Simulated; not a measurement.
Cubic perovskite PbTiO₃ (cubic high-temperature phase) was calculated with PBE (PAW).

Run with plane-wave cutoff 520 eV, 6×6×6 k mesh, perturbation theory, no spin polarisation, scalar-relativistic PAW data made under PBE.

Computed at the level's own relaxed cell.

Harmonic phonon frequencies (cm⁻¹; i marks an imaginary mode; at Γ without the LO shift):

```tsv
q point	frequencies
Γ	193i 193i 193i 0 0 0 83 83 83 229 229 229 460 460 460
X	116i 116i 32 32 102 154 154 250 265 280 280 431 431 485 664
M	80i 15i 26 26 41 222 222 299 299 373 402 402 425 428 729
R	60i 60i 60i 54 54 54 368 368 368 379 379 379 393 393 765
```

Imaginary modes appear, so the structure is dynamically unstable at this level.

Note: the run warned that the k mesh is coarse for the response to a field; the relaxation could not lower the start's symmetry, so the cell can be a saddle point above a distorted one; the run finds an imaginary mode (193i cm⁻¹), so the cell is a saddle point at this level.
